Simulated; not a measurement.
Take HfO2 in the fluorite structure (space group Fm-3m, No. 225; a = 5.0981 Å) as the base. Axes: x, y, z lie along the cube axes.

(Cell as relaxed with PBE.)

Levels (PAW, earlier PAW set): PBE (420 eV, spin-orbit coupling left out); r2SCAN (500 eV, without spin-orbit coupling).

Each level relaxes its own structure.

| base | PBE | r2SCAN |
|---|---|---|
| volume per atom | 11.04 Å³ | 10.79 Å³ |
| lattice parameter a | 5.098 Å | 5.059 Å |
| band gap | 3.75 eV | 4.30 eV |

Perturbation: a free-standing slab of 2 layers (6 atoms, 3 a layer) is cut normal to [111], with 15 Å of vacuum and the in-plane cell held at bulk.

| quantity | PBE | r2SCAN |
|---|---|---|
| excess energy per area of both faces (slab less bulk energy over the cell's area: twice a surface energy) | 1.67 J/m² | (withheld) |
| band gap | 4.38 eV | (withheld) |
| gap character | indirect, k = (0, 0.364, 0) in the run's primitive reciprocal basis → Γ | (withheld) |

Task: What does r2SCAN give?

Result: 
- excess energy per area of both faces (slab less bulk energy over the cell's area: twice a surface energy), r2SCAN: 2.12 J/m²
- band gap, r2SCAN: 4.98 eV
- gap character, r2SCAN: indirect, k = (0, 0.364, 0) in the run's primitive reciprocal basis → Γ

PBE's excess energy per area of both faces lies 0.45 J/m² below r2SCAN's; PBE's band gap lies 0.60 eV below r2SCAN's; the two agree on the gap character. Neither level is exact; r2SCAN is the comparison here, not a measurement.

The excess energy carries the mismatch between the slab's and the bulk's meshes. With Hf present, leaving out spin-orbit coupling can change the band edges. Whether these cells are dynamically stable was not tested. This is not the structure that HfO2 has at room temperature and ambient pressure. Labels are those of the standard path for the cell's own space group.
